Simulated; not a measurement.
**What biaxial strain +1.20 %, plane normal [001], relaxed out of plane does to AlAs**

Consider AlAs in the zinc blende structure (space group F-43m, No. 216; a = 5.677 Å). Axes: x, y, z lie along the cube axes.

The change: biaxial strain +1.20 %, plane normal [001], relaxed out of plane (Cartesian); in-plane vectors clamped, the third vector and the atoms free.

The values are results of r2SCAN, no spin-orbit coupling, earlier PAW set, not measurements. Settings: 10×10×10 k-points, 0.05 eV Fermi–Dirac smearing.

The space group becomes I-4m2 (No. 119) (base: F-43m (No. 216)) and the energy goes up by 2.4 meV/atom. The pressure (mean of the normal stresses, compression positive) goes from zero to -0.92 GPa and the band gap drops by 0.137 eV, from 1.81 eV to 1.68 eV. The gap character amounts to indirect, Γ → M and the smallest direct gap drops by 0.186 eV (2.63 eV → 2.45 eV). The electron mass goes from 0.82 mₑ along k, 0.24 mₑ across (at X) to 0.86 mₑ along k, 0.25 mₑ across (at X) and the hole mass is 0.13 mₑ out of plane, 0.47 mₑ in plane (at Γ). The valence-band top at Γ (three highest levels, from the VBM) changes from 0.00, 0.00, 0.00 eV to 0.00, -0.12, -0.12 eV and the out-of-plane strain amounts to -1.16 %. The ratio −ε⊥/ε∥ amounts to 0.96 and the mean in-plane stress (compression positive) is -1.4 GPa.

Final structure (turned so that z lies along the plane normal):

```
CELL_PARAMETERS angstrom
      4.06207     0.00000     0.00000
      0.00000     4.06207     0.00000
      2.03103    -2.03103     2.80544
ATOMIC_POSITIONS crystal
  As 0.25000 0.25000 0.50000
  Al 0.00000 0.00000 0.00000
```

Effective masses come from finite differences of ±0.01 Å⁻¹. Along k means along the line from Γ to the band edge. Whether these cells are dynamically stable was not tested. k-point labels follow each cell's own Brillouin zone.
